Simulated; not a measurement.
These are PBE (plane waves to 420 eV, PAW) values and carry that method's errors.

Plane-averaged electrostatic potential energy along the normal, in eV from the Fermi level, for a constructed model of the (100) surface of rock-salt TiN, a layer of Ni, one atom over each Ti (bottom of the slab: a bare face, its two planes held):

| z (Å) | V (eV) |
|---|---|
| 3.89 | 2.48 |
| 4.17 | 2.48 |
| 4.44 | 2.48 |
| 4.72 | 2.47 |
| 5.00 | 2.46 |
| 5.28 | 2.44 |
| 5.56 | 2.40 |
| 5.83 | 2.34 |
| 6.11 | 2.23 |
| 6.39 | 2.02 |
| 6.67 | 1.62 |
| 6.94 | 0.81 |
| 7.22 | -0.91 |
| 7.50 | -5.01 |
| 7.78 | -11.95 |
| 8.06 | -17.72 |
| 8.33 | -18.17 |
| 8.61 | -13.07 |
| 8.89 | -6.23 |
| 9.17 | -2.55 |
| 9.44 | -3.07 |
| 9.72 | -7.78 |
| 10.00 | -14.82 |
| 10.28 | -18.94 |
| 10.56 | -17.11 |
| 10.83 | -10.69 |
| 11.11 | -4.55 |
| 11.39 | -2.27 |
| 11.67 | -4.06 |
| 11.94 | -9.96 |
| 12.22 | -16.64 |
| 12.50 | -18.99 |
| 12.78 | -15.37 |
| 13.06 | -8.51 |
| 13.33 | -3.53 |
| 13.61 | -2.56 |
| 13.89 | -5.86 |
| 14.17 | -12.70 |
| 14.44 | -18.24 |
| 14.72 | -18.29 |
| 15.00 | -12.88 |
| 15.28 | -6.15 |
| 15.56 | -2.62 |
| 15.83 | -3.13 |
| 16.11 | -7.57 |
| 16.39 | -14.42 |
| 16.67 | -18.69 |
| 16.94 | -17.16 |
| 17.22 | -10.71 |
| 17.50 | -4.02 |
| 17.78 | -1.18 |
| 18.06 | -2.16 |
| 18.33 | -8.33 |
| 18.61 | -15.57 |
| 18.89 | -17.96 |
| 19.17 | -14.63 |
| 19.44 | -8.67 |
| 19.72 | -3.36 |
| 20.00 | 0.44 |
| 20.28 | 1.42 |
| 20.56 | -0.97 |
| 20.83 | -6.12 |
| 21.11 | -9.87 |
| 21.39 | -9.82 |
| 21.67 | -6.06 |
| 21.94 | -0.91 |
| 22.22 | 2.09 |
| 22.50 | 3.16 |
| 22.78 | 3.68 |
| 23.06 | 3.93 |
| 23.33 | 4.06 |
| 23.61 | 4.12 |
| 23.89 | 4.15 |
| 24.17 | 4.17 |
| 24.44 | 4.17 |
| 24.72 | 4.18 |
| 25.00 | 4.18 |
| 25.28 | 4.18 |
| 25.56 | 4.18 |

Slab: 13 atoms, 13.6 Å thick at the start with caps and adatoms (thin: gaps and levels are the slab's own); k 12x12x1, smearing 0.1 eV, dipole-corrected; 4 atoms held, the rest relaxed; held to the start's symmetry, so lower structures may exist; spin-polarised, no spin-orbit, no U. The starting moment vanished. It is one candidate, not shown to be the stable structure of the face.

### Question
The surface cell has an area of 9.02 Å². What dipole along the normal does the step between the two vacuum levels imply?

### Answer
the top vacuum level lies 1.69 eV above the bottom one; p = −ε₀ A ΔV (ε₀ = 0.005526 e/(V·Å)) gives -0.08 e·Å a cell.
